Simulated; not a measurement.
# Unnamed-code run on the (111) slab of Rh (cut from a parent of space group no. 225; 5 atoms in the cell): self-consistent single point

Computed with PBE (plane waves, PAW; the unnamed code).

Input as run:

Unnamed-code input:
```yaml
# Rh
crystal:
  lattice:
    - [2.70044100, 0.00000000, 0.00000000]
    - [1.35022000, 2.33865000, 0.00000000]
    - [0.00000000, 0.00000000, 22.81959900]
  atoms:
    - { symbol: Rh, position_ang: [1.35021898, 0.77954922, 7.00000327] }
    - { symbol: Rh, position_ang: [2.70044202, 1.55910078, 9.20490139] }
    - { symbol: Rh, position_ang: [0.00000000, 0.00000000, 11.40979950] }
    - { symbol: Rh, position_ang: [1.35021898, 0.77954922, 13.61469761] }
    - { symbol: Rh, position_ang: [2.70044202, 1.55910078, 15.81959573] }
basis:
  ecutwfc: 420.0 eV
kpoints:
  mp_grid: { grid: [13, 13, 1] }
hamiltonian:
  xc: pbe
  pseudopotentials: { kind: paw }
scf:
  occupations: { method: fermi_dirac, width: 0.1 eV }
output:
  forces: true
  eigenvalues: true
  stress: true
```

Output (repeated stretches shortened):

```
WARN the atoms were moved onto the symmetric positions of the space group found under crystal.symmetry.tolerance 1.0e-5 (fractional …
WARN dft: RAYON_NUM_THREADS=1 ignored (pool sized by the plan → 1); use --threads N
Pseudopotentials: kind: paw
Pseudopotential: Rh, paw, valence charge 17
Crystal: 5 atoms, lattice volume = 144.115 Å³
Basis set: ecut = 420 eV, 2855 PW (Γ), exchange–correlation on 40×40×320 points (8 copies of the dense FFT grid, shifted against one another)
Bands: 51, of which v1, the nominal top of the filled ones, is band 43 counted from 1 (42 counted from 0)
Symmetry: 12 space group operations
Space group: P-3m1 (ITA 164), of the structure as read, at distance tolerance 5.2e-5 Å
k-points: 21 of 169
Initial density: superposition of atomic densities (neutral atoms: chi_scale 0, normalization atom), corrected by the library's trained network
Initial wavefunctions: pseudopotential atomic-orbital guess
Eigensolver: davidson
Functional: x = pbe(κ = 0.804, μ = 0.2195149727645171), c = pbe(β = 0.06672455060314922)
SCF iter   1: F=—  HF=-32012.957342 eV  |F-HF|=—  |Δ(HF+E_count)|=         —  Δρ=5.36e-3  dr2=4.83e-2  ethr=1.77e-3  ⟨swp⟩=8.3  Hψ=4926  notcnv=0  defer=3
all-band conjugate gradients solve this SCF's bands
preconditioner: auto → LDOS
SCF iter   2: F=—  HF=-32012.955652 eV  |F-HF|=—  |Δ(HF+E_count)|=   1.69e-3  Δρ=2.83e-3  dr2=6.56e-3  ethr=5.68e-5  ⟨swp⟩=2.2  Hψ=1835  notcnv=0  defer=6
SCF iter   3: F=—  HF=-32012.954654 eV  |F-HF|=—  |Δ(HF+E_count)|=   9.97e-4  Δρ=1.12e-3  dr2=4.45e-3  ethr=7.71e-6  ⟨swp⟩=2.7  Hψ=2081  notcnv=0  defer=6
SCF iter   4: F=—  HF=-32012.954371 eV  |F-HF|=—  |Δ(HF+E_count)|=   2.84e-4  Δρ=5.34e-4  dr2=7.61e-4  ethr=5.24e-6  ⟨swp⟩=1.4  Hψ=1171  notcnv=0  defer=6
SCF iter   5: F=—  HF=-32012.954345 eV  |F-HF|=—  |Δ(HF+E_count)|=   2.57e-5  Δρ=1.37e-4  dr2=7.39e-5  ethr=8.95e-7  ⟨swp⟩=1.8  Hψ=1312  notcnv=0  defer=6
SCF iter   6: F=—  HF=-32012.954343 eV  |F-HF|=—  |Δ(HF+E_count)|=   2.33e-6  Δρ=3.03e-5  dr2=1.09e-6  ethr=8.69e-8  ⟨swp⟩=2.1  Hψ=1585  notcnv=0  defer=6
SCF iter   7: F=—  HF=-32012.954344 eV  |F-HF|=—  |Δ(HF+E_count)|=   1.44e-6  Δρ=1.02e-5  dr2=1.77e-7  ethr=1.28e-9  ⟨swp⟩=3.3  Hψ=2206  notcnv=0  defer=6
SCF iter   8: F=-32012.954344 eV  HF=-32012.954344 eV  |F-HF|=1.14e-8  |Δ(HF+E_count)|=   1.80e-7  Δρ=2.38e-6  dr2=6.37e-9  ethr=1.18e-10  ⟨swp⟩=9.8  Hψ=4557  notcnv=0
SCF 1 converged in 8 iterations: F = -32012.954344 eV  dr2 = 6.37e-9
SCF converged after 8 iterations
Free energy (F): -32012.954344 eV
Harris-Foulkes:  -32012.954344 eV  (|F-HF|=1.14e-8)
Internal energy: -32012.680578 eV  (E = F + TS)
E sigma→0 (E₀):  -32012.817461 eV
Entropy (-TS):   -0.273766 eV (-54.753 meV/atom)
Fermi energy:    7.977353 eV
--- Per-component energies (eV) ---
  E_band       = -1628.207118
  E_kinetic    = 2861.382979
  E_local      = -115848.351575  (includes V_loc(G=0)·N_el)
  E_nonlocal   = 1775.979139
  E_hartree    = 56163.858268
  E_xc         = -1106.019797
  E_vxc        = -1387.998111  (∫ρ·V_xc dr)
  E_paw        = -17935.464099  (= ΣΔE_a)
  E_vpaw       = -1356.936561  (= ΣTr[D̂ρ^β])
  E_aug_tail   = 0.004352  (compensation charges beyond the density's cutoff)
  E_ewald      = 42075.930154
  E_smearing   = -0.273766  (= −TS)
  E_closure    = 0.000000  (closes the sum)
  Σ components = -32012.954344   (vs F -32012.954344, Δ=0.00e0)
--- Forces (eV/Å), atoms counted from 1 ---
  atom   1  Rh    -0.00000000    -0.00000000     0.21914760
  atom   2  Rh     0.00000000     0.00000000    -0.24647091
  atom   3  Rh    -0.00000000     0.00000000     0.00000000
  atom   4  Rh    -0.00000000    -0.00000000     0.24647091
  atom   5  Rh     0.00000000     0.00000000    -0.21914760
  max |Σ_I F_I| component: 1.16e-18 eV/Å
--- Stress (GPa, compression-positive) ---
       -1.789091      -0.000000       0.000000
       -0.000000      -1.789091       0.000000
        0.000000       0.000000      -0.939586
  P = ⅓ Tr σ = -1.5059 GPa (-15.059 kbar)
  The stress holds the Pulay correction. Without it, at fixed plane waves, as pw.x and ABINIT print it: P = -1.5580 GPa
--- Band table (eV; the first three rows and the last of 21) ---
  k-point 0: bands = ["-70.8674", "-70.8284", "-70.7918", "-70.3374", "-70.3374", "-38.9924", "-38.7631", "-38.5181", "-38.4450", "-38.4450", "-38.4148", "-38.4148", "-38.3756", "-38.3756", "-38.0752", "-38.0671", "-37.9795", "-37.9795", "-37.9795", [...]
  k-point 1: bands = ["-70.8624", "-70.8243", "-70.7887", "-70.3334", "-70.3334", "-38.9821", "-38.7606", "-38.5295", "-38.4734", "-38.4542", "-38.4363", "-38.4224", "-38.4071", "-38.3815", "-38.0718", "-38.0655", "-38.0098", "-38.0095", "-37.9869", [...]
  k-point 2: bands = ["-70.8482", "-70.8128", "-70.7802", "-70.3224", "-70.3224", "-38.9538", "-38.7586", "-38.5869", "-38.5470", "-38.4935", "-38.4793", "-38.4688", "-38.4434", "-38.3981", "-38.0954", "-38.0953", "-38.0615", "-38.0574", "-38.0071", [...]
  k-point 20: bands = ["-70.7539", "-70.7477", "-70.7455", "-70.2594", "-70.2594", "-38.8988", "-38.8915", "-38.8312", "-38.8229", "-38.7464", "-38.7461", "-38.6122", "-38.6105", "-38.5634", "-38.3670", "-38.3667", "-38.2942", "-38.2938", [...]
```

The run converged in 8 iterations.

The starting cell has typed, rounded lattice constants, without a prior relaxation at this level. The slab is cut from that crystal, and its faces are unrelaxed. Its lattice was rescaled by up to half a per cent. Spin polarisation is off.
